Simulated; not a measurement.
We consider GaS (P6₃/mmc, No. 194, 8 atoms in the cell; start mp-556742), described by r²SCAN0 (PAW).

Numerical settings: plane-wave cutoff 520 eV, 9×9×2 k mesh (along the axes of the cell as run), Fermi–Dirac smearing 0.01 eV, scalar-relativistic PAW data made under PBE.

Cell (relaxed with PBEsol):

```xyz
8
Lattice="3.5685 0.0000 0.0000 -1.7843 3.0904 0.0000 0.0000 0.0000 16.1303" Properties=species:S:1:pos:R:3 pbc="T T T"
Ga     0.0000     0.0000     2.8140
Ga     0.0000     0.0000    13.3163
Ga     0.0000     0.0000    10.8791
Ga     0.0000     0.0000     5.2511
S      1.7843     1.0301     1.7272
S      0.0000     2.0603    14.4031
S      0.0000     2.0603     9.7923
S      1.7843     1.0301     6.3379
```

Question: Estimate the band gap and smallest direct gap on the k points sampled that the calculation returns.

Answer: 
- band gap = 3.58 eV (indirect)
- smallest direct gap on the k points sampled = 4.01 eV

Note: cell and atoms aren't relaxed at this level (largest force component 0.28 eV/Å, pressure -0.3 GPa); the cell has widely spaced layers and the level no dispersion term, so their spacing and the moduli can rest on weak binding.

Spin–orbit coupling is not included.

The computed numbers hold no vibrational or temperature effects.

The result took around 9 core-minutes (rough).

A start named mp-… is a Materials Project structure, which need not be a measured phase.

The program is a first-principles code.
